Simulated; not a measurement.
**KMgF3: energy against volume**

KMgF3 (cubic perovskite, Pm-3m, 12.717 Å³/atom at rest, cube axes along x, y and z) under an equal strain ε along all three axes. PBEsol in a plane-wave DFT program (PAW, default set), 420 eV, 8×8×8 Γ-centred mesh, Fermi-Dirac smearing 0.05 eV; ions are relaxed within the symmetry of each cell.

Here V stands for volume and E for E less E0.

```csv
volume (Å³/atom),E less E0 (meV/atom),pressure (GPa)
11.606,?,?
12.043,8.98,4.46
12.265,3.90,2.85
12.489,1.03,1.36
12.717,0.00,0.01
12.947,0.96,-1.24
13.180,3.57,-2.38
13.416,7.86,-3.43
```

Taking the third-order Birch-Murnaghan form, a cubic in V^(-2/3) for E over the 7 complete rows: With u = V^(-2/3) - 0.184, the rows have u = 0.006331, 0.004028, 0.001773, -0.000455, -0.002635, -0.004779, -0.006887. Least squares gives E = 0.075 + 176.16·u + 192033·u² + 344931·u³. Residuals (row less fit): 0.005, -0.023, 0.037, -0.035, 0.022, -0.011, 0.003; standard error 0.035 (degrees of freedom: 3). Its minimum lies at u = -0.000459, so V0 = (0.183541)^(-3/2) = 12.72. There d²E/du² = 383100 and d³E/du³ = 2070000, so B0 = (4/9) × 12.72^(-7/3) × 383100 × 0.160218 = 72.3 GPa (the last factor turns the table's units into GPa).

Task: What does the fit predict for E at V = 11.606, and how far is the calculated value from it?

Result: u = 0.011079, so E = 0.075 + 176.16 × 0.011079 + 192033 × 0.011079² + 344931 × 0.011079³ = 26.067 meV/atom. The calculation gives 25.94 meV/atom, 0.127 meV/atom below the prediction (0.5 % of the range of E in the table). The row lies outside the fitted rows, so this is an extrapolation. From the scatter of the fitted rows alone, a prediction at this place has a standard error of 0.263 meV/atom, so the miss is 0.5 times that.

The primitive cell can neither tilt nor turn polar against its symmetry, as such crystals can under strain. Other structures, which can take over under pressure, weren't tried. Rows are the converged runs of the series near zero and its far end; series whose fitted rows scatter by over a few per cent of the range, as at a crossing or softening among them, aren't shown in this form.
